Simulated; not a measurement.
# LiGaO2 (R-3m, No. 166, 4 atoms in the cell; start mp-8002; a measured phase of this formula has another space group): properties by level of theory

```
level (code)           lattice constant a (Å)  c axis length (Å)
---------------------  ----------------------  -----------------
LDA                                …                  …
PBE-D4                         2.924             14.391
r²SCAN-D4                      2.900             14.327
r²SCAN+rVV10                   2.901             14.334
HSE06                          2.906             14.418
```

### Question
Fill in the missing entries.

### Answer

- LDA, lattice constant a (Å): 2.881
- LDA, c axis length (Å): 14.174

Caveats: the relaxation could not lower the start's symmetry, so the cell can be a saddle point above a distorted one (LDA, PBE-D4, r²SCAN-D4, r²SCAN+rVV10, HSE06). The program's density-functional and Hartree–Fock values are scalar-relativistic unless marked +SOC, with PAW data made under PBE.

Computed values are for the static lattice.

A start named mp-… is a Materials Project structure, which need not be a measured phase.
